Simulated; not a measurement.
Consider Ag$_{2}$O (space group Pn-3m, No. 224).

```
CELL_PARAMETERS angstrom
      4.70672     0.00000     0.00000
      0.00000     4.70672     0.00000
      0.00000     0.00000     4.70672
ATOMIC_POSITIONS crystal
  Ag 0.75000 0.25000 0.75000
  Ag 0.25000 0.75000 0.75000
  Ag 0.75000 0.75000 0.25000
  Ag 0.25000 0.25000 0.25000
  O  0.00000 0.00000 0.00000
  O  0.50000 0.50000 0.50000
```

Cartesian axes are those of the cell as printed.

Computed with PBEsol (plane waves to 420 eV, PAW, no spin-orbit coupling).

Before the change:

- Shortest interatomic distance = 2.038 Å
- Pressure = 0.0 GPa
- Band gap = zero

One thing is altered: uniaxial strain ε_zz = −2.40 %, all other strain components held at zero; the atoms relax in the strained cell.

Problem. Estimate the effect on the energy relative to the base.

Solution. The energy rises by 2.8 meV/atom.

Problem. How does this affect the shortest interatomic distance?

Solution. The shortest interatomic distance decreases by 0.016 Å (2.038 Å → 2.022 Å).

Problem. What does the calculation give for the pressure after the change?

Solution. The pressure (mean of the normal stresses, compression positive) goes from zero to 2.2 GPa.

Problem. How does this affect the band gap?

Solution. It stays close to zero: on the 7×7×7 k-mesh, the highest filled and lowest empty levels, which touch at Γ in the base, are now 0.008 eV apart there. So small a separation on a mesh doesn't show that a true gap has opened.

Whether these cells are dynamically stable was not tested. No Hubbard U is applied, and correlation can decide whether such a compound is a metal. The final runs are not spin-polarised. A zero or small gap of Ag2O can be the functional's error rather than a property of the material.

The program is a code for electronic structure.
